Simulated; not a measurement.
Hexagonal diamond (lonsdaleite, C) under load (space group P6_3/mmc), r2SCAN, rigid bands. Condition of this run: hydrostatic pressure of 22 GPa (compression positive) (the target of the relaxation). Band gap 3.38 eV, N_c = 1.14e19 cm⁻³ and N_v = 1.79e19 cm⁻³ at 300 K, conductivity masses along z (a = (2.46, 0.00, 0.00) Å; b = (-1.23, 2.13, 0.00) Å; c = (0.00, 0.00, 4.10) Å) of 0.262 mₑ (electrons) and 0.632 mₑ (holes). Take k_BT = 0.02585 eV.

Find the intrinsic carrier density and the intrinsic Fermi level.

n_i = √(N_c N_v) exp(−E_g/2k_BT) = 1.43e19 × exp(−65.37) = 5.8e-10 cm⁻³. The level lies (k_BT/2) ln(N_v/N_c) = 6 meV from mid-gap (positive towards the conduction band). Each 0.1 eV added to the gap lowers n_i by a factor of 6.9.

A film of it is 8 nm thick, with its normal along the direction named. Estimate the confinement energies in an infinite well.

ħ²π²/(2m t²) = 0.376 eV·nm²/(m/mₑ × t²) gives 22.4 meV for electrons and 9.30 meV for holes, so the gap would widen to about 3.41 eV. Finite barriers and nonparabolic bands lower this, and with several valleys or bands the heaviest mass along the normal sets the lowest level, not this average.

What built-in voltage has an abrupt junction with N_A = 1e17 and N_D = 1e17 cm⁻³, all dopants ionised?

V_bi = E_g/e − (k_BT/e) ln(N_c N_v/(N_A N_D)) = 3.38 − 0.02585 × 9.92 = 3.12 V, for the computed gap.

Rigid bands with the computed gap; masses take one relaxation time for all states. Spin-orbit coupling is left out. Geometry: cell and atoms relaxed with PBEsol.
